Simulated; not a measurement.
Worked calculations on one periodic cell of amorphous B60O90: B60O90, 150 atoms, volume 2031.7 Å³, made by a melt-quench on the CHGNet potential and relaxed with DFT. O atoms were pushed apart under 1.9 Å during the dynamics, to hinder bonds among them. It is a model cell: composition and starting density were chosen by hand, and all elements were melted together. Level of theory: PBE-D3(BJ), scalar-relativistic without spin-orbit coupling (plane waves to 420 eV, PAW). Sampling: a 2×2×2 Γ-centred mesh; Fermi-Dirac width 0.02 eV; no spin polarisation. Its volume was relaxed, its shape was free, and it stands at a mean pressure of 0.0 GPa with stress components up to 0.1 GPa; the relaxation ran on the zone centre alone. Its density went from a set 1.83 to 1.71 g/cm³. The cell is small and was quenched far faster than a real film, so it is one sample of the glass.

Count formal charges (B +3, O -2). What does the count lead one to expect at the Fermi level, and what does the calculation give?

60 × (+3) + 90 × (-2) = 0. The charges balance, so the anion-derived valence states can be full and a gap can open. On this mesh the highest filled and lowest empty level lie 4.84 eV apart; localised defect or tail levels set that (at the zone centre the highest filled level sits most on one O atom with neighbours B 1.35 Å, B 1.45 Å), and the nearest spread-out levels lie 6.2 eV apart.

Four energies for an added electron at PBE on the zone centre alone (charged cells in a uniform background, spin-polarised): neutral at the neutral geometry -60562.304 eV; charged at the neutral geometry -60557.118 eV; charged and relaxed -60558.088 eV; neutral at the charged geometry -60560.520 eV.

Find the two relaxation energies and their sum, the reorganisation energy.

On charging: -60557.118 − (-60558.088) = 0.970 eV. On discharging: -60560.520 − (-60562.304) = 1.784 eV. The sum is 2.754 eV. The carrier's level spreads over 5 of the 150 atoms' worth, so it counts as localised, most on one B atom with neighbours O 1.33 Å, O 1.35 Å, O 1.50 Å (neutral geometry). The values are uncorrected: the image energy of a point charge in this cell, 2.84 × 14.40 / (2 × 12.7) = 1.6 eV before screening, is screened by electrons alone at the fixed geometry and by ions too after relaxing, and the carrier can be spread before it relaxes, so the charging term can be off by up to that value times 1/ε∞, some tenths of an eV. The discharging term compares two neutral cells, so the image energy touches it only through the relaxed geometry. PBE's self-interaction favours spread-out carriers, so a hybrid can localise more.

Four energies for a hole at PBE on the zone centre alone (charged cells in a uniform background, spin-polarised): neutral at the neutral geometry -60562.304 eV; charged at the neutral geometry -60561.885 eV; charged and relaxed -60562.048 eV; neutral at the charged geometry -60562.023 eV.

Find the two relaxation energies and their sum, the reorganisation energy.

On charging: -60561.885 − (-60562.048) = 0.163 eV. On discharging: -60562.023 − (-60562.304) = 0.281 eV. The sum is 0.444 eV. The carrier's level spreads over 10 of the 150 atoms' worth, so it counts as partly localised, most on one O atom with neighbours B 1.35 Å, B 1.45 Å (neutral geometry). The values are uncorrected: the image energy of a point charge in this cell, 2.84 × 14.40 / (2 × 12.7) = 1.6 eV before screening, is screened by electrons alone at the fixed geometry and by ions too after relaxing, and the carrier can be spread before it relaxes, so the charging term can be off by up to that value times 1/ε∞, some tenths of an eV. The discharging term again compares two neutral cells. PBE's self-interaction favours spread-out carriers, so a hybrid can localise more.
